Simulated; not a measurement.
Start of a relaxation of a one-dimensional Ag body, 14 atoms a period:

```yaml
crystal:
  lattice:
    - [11.00000, 0.00000, 0.00000]
    - [0.00000, 29.50000, 0.00000]
    - [0.00000, 0.00000, 4.81510]
  atoms:
    - { symbol: Ag, position: [0.50000, 0.19373, 0.00000] }
    - { symbol: Ag, position: [0.50000, 0.24085, 0.50000] }
    - { symbol: Ag, position: [0.50000, 0.28797, 0.00000] }
    - { symbol: Ag, position: [0.50000, 0.33508, 0.50000] }
    - { symbol: Ag, position: [0.50000, 0.38220, 0.00000] }
    - { symbol: Ag, position: [0.50000, 0.42932, 0.50000] }
    - { symbol: Ag, position: [0.50000, 0.47644, 0.00000] }
    - { symbol: Ag, position: [0.50000, 0.52356, 0.50000] }
    - { symbol: Ag, position: [0.50000, 0.57068, 0.00000] }
    - { symbol: Ag, position: [0.50000, 0.61780, 0.50000] }
    - { symbol: Ag, position: [0.50000, 0.66492, 0.00000] }
    - { symbol: Ag, position: [0.50000, 0.71203, 0.50000] }
    - { symbol: Ag, position: [0.50000, 0.75915, 0.00000] }
    - { symbol: Ag, position: [0.50000, 0.80627, 0.50000] }
```

Level of theory: PBE (plane waves to 420 eV, PAW). Mesh 1×1×14. No spin polarisation. One-dimensional cell, images about 11 Å apart. A hypothetical model. Values not marked SOC lack spin–orbit coupling. Fermi–Dirac width 0.05 eV. Atoms and the period are free.

**Question.** What does it relax into, and how much energy is released?

**Answer.** The free energy falls by 0.015 eV a period.

```yaml
crystal:
  lattice:
    - [11.00000, 0.00000, 0.00000]
    - [0.00000, 29.50000, 0.00000]
    - [0.00000, 0.00000, 4.80224]
  atoms:
    - { symbol: Ag, position: [0.50000, 0.19368, 0.00000] }
    - { symbol: Ag, position: [0.50000, 0.23890, 0.50000] }
    - { symbol: Ag, position: [0.50000, 0.28667, 0.00000] }
    - { symbol: Ag, position: [0.50000, 0.33429, 0.50000] }
    - { symbol: Ag, position: [0.50000, 0.38152, 0.00000] }
    - { symbol: Ag, position: [0.50000, 0.42894, 0.50000] }
    - { symbol: Ag, position: [0.50000, 0.47643, 0.00000] }
    - { symbol: Ag, position: [0.50000, 0.52357, 0.50000] }
    - { symbol: Ag, position: [0.50000, 0.57106, 0.00000] }
    - { symbol: Ag, position: [0.50000, 0.61848, 0.50000] }
    - { symbol: Ag, position: [0.50000, 0.66571, 0.00000] }
    - { symbol: Ag, position: [0.50000, 0.71333, 0.50000] }
    - { symbol: Ag, position: [0.50000, 0.76110, 0.00000] }
    - { symbol: Ag, position: [0.50000, 0.80632, 0.50000] }
```
